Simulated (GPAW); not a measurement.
GPAW 25.7.0, DFT, PBE, plane waves, PAW datasets of gpaw-data 1.0.1: CdCl2 (from the phase in space group 166, mp-22881), 3 atoms. Basis and mesh were picked for this test and aren't claimed converged.

| Property | Result |
|---|---|
| cell | 6.50, 6.50, 6.50 Å; 34.5, 34.5, 34.5° |
| task | scf |
| mode.name | pw |
| mode.ecut | 350 eV |
| xc | PBE |
| k mesh | 6×6×6 |
| kpts.gamma | true |
| occupations.name | fermi-dirac |
| occupations.width | 0.02 eV |
| convergence.density (electrons an electron) | 1e-05 |
| maxiter | 150 |
| parallel.kpt | 2 |
| parallel.band | 1 |
| parallel.domain | 1 |
| parallel.sl_auto | false |
| parallel.augment_grids | true |
| eigensolver.name | dav (default) |
| eigensolver.niter | 2 (default) |
| mixer.method | separate (default) |
| convergence.eigenstates (eV² an electron) | 4e-08 (default) |
| convergence.energy (eV an electron) | 0.0005 (default) |
| k-points after symmetry | 68 |
| bands | 17 |
| electrons | 26 |
| plane waves | 1184 |
| coarse grid | 30*30*30 |
| symmetry operations | 4 |

One run each.

All on 2 ranks. Base settings, kept where nothing else is said: mixer.backend = pulay (default), mixer.beta = 0.05 (default), mixer.nmaxold = 5 (default), mixer.weight = 50 (default). The settings tried:
- mixer.nmaxold = 16, mixer.weight = 100
- mixer.backend = broyden, mixer.beta = 0.4, mixer.nmaxold = 8
- mixer.beta = 0.1, mixer.nmaxold = 10
- the base settings
- mixer.beta = 0.02, mixer.weight = 100
- mixer.beta = 0.4, mixer.nmaxold = 8, mixer.weight = 1
- mixer.backend = broyden, mixer.beta = 0.2
- mixer.beta = 0.2, mixer.nmaxold = 8, mixer.weight = 10
- mixer.backend = broyden
- mixer.beta = 0.1, mixer.nmaxold = 3, mixer.weight = 1
- mixer.beta = 0.1, mixer.nmaxold = 1
- mixer.beta = 0.1
- mixer.beta = 0.3, mixer.nmaxold = 3, mixer.weight = 1
- mixer.backend = fft

Which settings need the fewest SCF iterations, which the most, and do any fail to converge?

Fewest SCF iterations, with those close behind: mixer.beta = 0.4, mixer.nmaxold = 8, mixer.weight = 1 (11); mixer.backend = broyden, mixer.beta = 0.4, mixer.nmaxold = 8 (12); mixer.beta = 0.3, mixer.nmaxold = 3, mixer.weight = 1 (13); mixer.beta = 0.2, mixer.nmaxold = 8, mixer.weight = 10 (14). Most among those that reach the base run's result: mixer.beta = 0.1, mixer.nmaxold = 1 (82). All converged.

```json
[
 {"setting": "mixer.beta = 0.4, mixer.nmaxold = 8, mixer.weight = 1", "SCF iterations": "11", "end": "converged"},
 {"setting": "mixer.backend = broyden, mixer.beta = 0.4, mixer.nmaxold = 8", "SCF iterations": "12", "end": "converged"},
 {"setting": "mixer.beta = 0.3, mixer.nmaxold = 3, mixer.weight = 1", "SCF iterations": "13", "end": "converged"},
 {"setting": "mixer.beta = 0.2, mixer.nmaxold = 8, mixer.weight = 10", "SCF iterations": "14", "end": "converged"},
 {"setting": "mixer.backend = broyden, mixer.beta = 0.2", "SCF iterations": "16", "end": "converged"},
 {"setting": "mixer.beta = 0.1, mixer.nmaxold = 10", "SCF iterations": "17", "end": "converged"},
 {"setting": "mixer.nmaxold = 16, mixer.weight = 100", "SCF iterations": "19", "end": "converged"},
 {"setting": "mixer.beta = 0.1", "SCF iterations": "20", "end": "converged"},
 {"setting": "mixer.beta = 0.1, mixer.nmaxold = 3, mixer.weight = 1", "SCF iterations": "22", "end": "converged"},
 {"setting": "the base settings", "SCF iterations": "26", "end": "converged"},
 {"setting": "mixer.backend = fft", "SCF iterations": "35", "end": "converged"},
 {"setting": "mixer.beta = 0.02, mixer.weight = 100", "SCF iterations": "37", "end": "converged"},
 {"setting": "mixer.backend = broyden", "SCF iterations": "37", "end": "converged"},
 {"setting": "mixer.beta = 0.1, mixer.nmaxold = 1", "SCF iterations": "82", "end": "converged"}
]
```
